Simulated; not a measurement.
## Short convergence ladders for NaF (Fm-3m, 2 atoms in the cell)

```xyz
2
Lattice="0.0000 2.3219 2.3219 2.3219 0.0000 2.3219 2.3219 2.3219 0.0000" Properties=species:S:1:pos:R:3 pbc="T T T"
Na     0.0000     0.0000     0.0000
F      2.3219     2.3219     2.3219
```

Base method: PBE (plane waves, PAW).

Base settings: basis.ecutwfc = 30.9 Ry; kpoints.mp_grid.grid = 9 9 9; hamiltonian.xc = pbe; hamiltonian.pseudopotentials = {kind: paw} (the program's default PAW files); scf.occupations.method = fermi_dirac; scf.occupations.width = 0.0007 Ry.

The count of work is k-points × plane waves × bands × iterations; it is no time. Core times come from one kind of shared machine, to one figure; runs under 30 s give none.

**Zone-centre phonons against the cutoff**

In this ladder: scf.occupations.method = fixed; scf.occupations.width = default; phonons.method = dfpt; phonons.dielectric = true; phonons.rigid_motions = translations.

The mesh stays at the base's, so the ladder's end is converged at best in this setting alone.

Frequencies are those of the unrelaxed cell, without the LO-TO term of polar crystals.

Only quantities that move along the ladder and can be compared are tabulated.

ε∞ and Born charges come from denser meshes that the program picks itself.

| basis.ecutwfc | highest zone-centre frequency (cm⁻¹) | largest Born charge (mean of the diagonal) (e) |
|---|---|---|
| 15.4 Ry | 292.1 | 1.030 |
| 18.4 Ry | 155.2 | 1.010 |
| 21.7 Ry | 251.6 | 1.010 |
| 26.1 Ry | 244.8 | 1.013 |
| 30.9 Ry | 244.5 | 1.013 |
| 37.1 Ry | 244.6 | 1.013 |
| 46.3 Ry | 244.6 | 1.013 |

Coarsest basis.ecutwfc that holds the highest zone-centre frequency within 5 cm⁻¹ of the last step, with all finer ones: 26.1 Ry; the step before is off by 7.0 cm⁻¹.

Coarsest basis.ecutwfc that holds the largest Born charge (mean of the diagonal) within 0.005 e of the last step, with all finer ones: 18.4 Ry; the step before is off by 0.017 e.

**The q mesh of the phonons**

In this ladder: kpoints.mp_grid.grid = 12 12 12; scf.occupations.method = fixed; scf.occupations.width = default; phonons.method = dfpt; phonons.dielectric = true; phonons.rigid_motions = translations.

Only quantities that move along the ladder and can be compared are tabulated.

Thermal sums run over frequencies interpolated from this q mesh.

| phonons.qmesh | zero-point energy (meV/atom) | vibrational free energy at 300 K (meV/atom) | core time / last (rough) |
|---|---|---|---|
| 1 1 1 | 36.44 | -4.33 | – |
| 2 2 2 | 41.26 | 4.95 | 0.1 |
| 3 3 3 | 41.33 | 5.01 | 0.4 |
| 4 4 4 | 41.34 | 5.09 | 1 |

Coarsest phonons.qmesh that holds the zero-point energy within 0.2 meV/atom of the last step, with all finer ones: 2 2 2, at about 0.1 of the last step's time; the step before is off by 4.9 meV/atom.

Coarsest phonons.qmesh that holds the vibrational free energy at 300 K within 2 meV/atom of the last step, with all finer ones: 2 2 2, at about 0.1 of the last step's time; the step before is off by 9.4 meV/atom.

**The size of the supercell around a displaced atom**

On NaF (Fm-3m, 4 atoms in the cell), and larger cells.

Steps: 2 x 1 x 1 supercell, one Na atom moved by 0.02 angstrom along z; 2 x 2 x 1 supercell, one Na atom moved by 0.02 angstrom along z; and so on, with the mesh thinned in proportion.

Only quantities that move along the ladder and can be compared are tabulated.

```tsv
atoms	largest change of a force by the displacement (eV/Å)	count of work / last	core time / last (rough)
4	0.0695	0.19	–
8	0.0819	0.29	–
16	0.0786	0.30	–
24	0.0795	1.4	1
36	0.0803	1.4	1
54	0.0804	1.0	1
```

Smallest size that holds the largest change of a force by the displacement within 0.0005 eV/Å of the last step, with all finer ones: 36; the step before is off by 0.0009 eV/Å.

On the base run: the starting cell has typed, rounded lattice constants, without a prior relaxation at this level. Its lattice was rescaled by up to half a per cent.

Left out of this page: 1 run of the series stopped by limits of time or memory.

Keys are those of the program.
